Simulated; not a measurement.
zinc-blende BN (0 0 1) on silicon (0 0 1) (film strained to the substrate, started from cuts of the bulks and a machine-learned relaxation; metallic at this level, with no gap by band count; slabs Si24 and B35N40, which can lie off the formulas)

A periodic stack without vacuum, zinc-blende BN (0 0 1) on silicon (0 0 1) (film strained to the substrate, started from cuts of the bulks and a machine-learned relaxation; metallic at this level, with no gap by band count; slabs Si24 and B35N40, which can lie off the formulas): substrate slab Si24, film B35N40, surface cells [[0, -1], [2, 1]] and [[-3, -1], [-1, -2]], film strained by -4.6 and -4.6 %, outermost planes Si/Si and N/N as cut, which need not be the usual terminations and can put a slab off its formula.

The start was prepared with a machine-learned potential, and the result is one local minimum, with the in-plane cell held and forces under 0.04 eV/Å; the film can end far from its bulk form.

Levels used, each named beside its values: PBE (plane waves to 420 eV, PAW); HSE06 (plane waves to 420 eV, PAW). Geometries and values that name no level are of the first. Spin–orbit coupling is left out; PBE gaps are too small against experiment. Its k-point mesh 4×4×1, Fermi–Dirac width 0.05 eV. HSE06 ran on meshes of its own (6×6×6, 5×5×4); its edges and gaps are taken over the mesh and over extra points off it, mostly where PBE has its edges.

| Quantity | Value |
|---|---|
| interface area | 29.9 Å² |
| period | 30.30 Å |
| heights between the nearest atoms of the two slabs at the two interfaces | 1.05 and 1.26 Å |
| N–Si contacts across the interfaces within 1.22 times the sum of covalent radii | 10, mean 1.81 Å |
| B–Si contacts across the interfaces within 1.22 times the sum of covalent radii | 1, mean 2.32 Å |
| valence offset, film less substrate (PBE, at the middle of a substrate layer that carries a field) | -0.27 eV |
| valence offset, film less substrate (HSE06 edges on the PBE line-up, at the middle of a substrate layer that carries a field) | -0.80 eV |
| conduction offset (HSE06 edges on the PBE line-up, at the middle of a substrate layer that carries a field) | +3.25 eV |
| spin-polarised check at this geometry | keeps a moment, energy -0.01 eV |
| slope of the mean potential energy in the substrate | +2.5 MV/cm × e |

```
CELL_PARAMETERS angstrom
      5.46981     0.00004    -0.05185
      0.00009     5.46998     0.01397
     -0.75636     0.53578    30.30846
ATOMIC_POSITIONS crystal
  Si 0.95960 0.97499 0.06930
  Si 0.49302 0.43739 0.06668
  Si 0.21265 0.20177 0.02038
  Si 0.72470 0.71352 0.02260
  Si 0.49093 0.94566 0.15849
  Si 0.00530 0.45668 0.15882
  Si 0.73828 0.20906 0.11732
  Si 0.24027 0.70344 0.10981
  Si 0.01364 0.93852 0.24920
  Si 0.51657 0.44293 0.24891
  Si 0.25612 0.19476 0.20425
  Si 0.75685 0.69675 0.20339
  Si 0.53342 0.94206 0.33953
  Si 0.03165 0.41898 0.33958
  Si 0.77346 0.18613 0.29331
  Si 0.27416 0.68518 0.29531
  Si 0.06783 0.87719 0.42995
  Si 0.53294 0.46263 0.42988
  Si 0.29170 0.17493 0.38767
  Si 0.79083 0.67602 0.38193
  Si 0.55494 0.02084 0.51152
  Si 0.07773 0.30065 0.51152
  Si 0.80566 0.16716 0.45670
  Si 0.31307 0.66266 0.49423
  B  0.34149 0.64593 0.64301
  B  0.94197 0.84646 0.64254
  B  0.14133 0.24188 0.64326
  B  0.74083 0.44552 0.64254
  B  0.54174 0.04994 0.64326
  B  0.42147 0.35447 0.58104
  B  0.02738 0.54784 0.58201
  B  0.23782 0.95132 0.58104
  B  0.82958 0.15293 0.58069
  B  0.63231 0.75770 0.58201
  B  0.36474 0.63236 0.76492
  B  0.96467 0.83211 0.76492
  B  0.16490 0.23219 0.76490
  B  0.76471 0.43236 0.76490
  B  0.56484 0.03230 0.76493
  B  0.45302 0.33962 0.70403
  B  0.05260 0.53854 0.70376
  B  0.25328 0.93854 0.70403
  B  0.85317 0.13909 0.70401
  B  0.65355 0.73973 0.70375
  B  0.38742 0.61682 0.88767
  B  0.99359 0.81810 0.88642
  B  0.18431 0.21980 0.88709
  B  0.78683 0.41874 0.88760
  B  0.58816 0.01936 0.88618
  B  0.47588 0.32605 0.82599
  B  0.07631 0.52501 0.82594
  B  0.27694 0.92553 0.82583
  B  0.87631 0.12572 0.82581
  B  0.67670 0.72478 0.82605
  B  0.49411 0.30403 0.94954
  B  0.09567 0.51554 0.95098
  B  0.30554 0.91656 0.94867
  B  0.89697 0.10288 0.94850
  B  0.70845 0.72036 0.94602
  N  0.23250 0.44268 0.61337
  N  0.83570 0.64935 0.61265
  N  0.03967 0.04786 0.61163
  N  0.63131 0.25104 0.61163
  N  0.43916 0.85583 0.61337
  N  0.19225 0.72134 0.55343
  N  0.75034 0.94022 0.55306
  N  0.89826 0.37185 0.55307
  N  0.45656 0.59060 0.55343
  N  0.32298 0.15679 0.54629
  N  0.25870 0.43590 0.73451
  N  0.85885 0.63571 0.73442
  N  0.05903 0.03542 0.73459
  N  0.65899 0.23582 0.73458
  N  0.45925 0.83550 0.73451
  N  0.14710 0.74209 0.67342
  N  0.74858 0.94428 0.67340
  N  0.94601 0.34078 0.67340
  N  0.54749 0.54295 0.67342
  N  0.34740 0.14245 0.67400
  N  0.28105 0.42255 0.85671
  N  0.88340 0.62068 0.85662
  N  0.08288 0.02260 0.85611
  N  0.68182 0.22357 0.85635
  N  0.48212 0.82050 0.85654
  N  0.17045 0.72880 0.79550
  N  0.77036 0.92859 0.79555
  N  0.97078 0.32883 0.79543
  N  0.57049 0.52892 0.79553
  N  0.37098 0.12900 0.79550
  N  0.29762 0.40664 0.97874
  N  0.89599 0.61696 0.97876
  N  0.11392 0.00745 0.97727
  N  0.67539 0.14291 0.97689
  N  0.55222 0.88406 0.97781
  N  0.19805 0.71508 0.91862
  N  0.80090 0.91437 0.91513
  N  0.98837 0.31617 0.91851
  N  0.59190 0.51463 0.91879
  N  0.39001 0.11648 0.91613
```
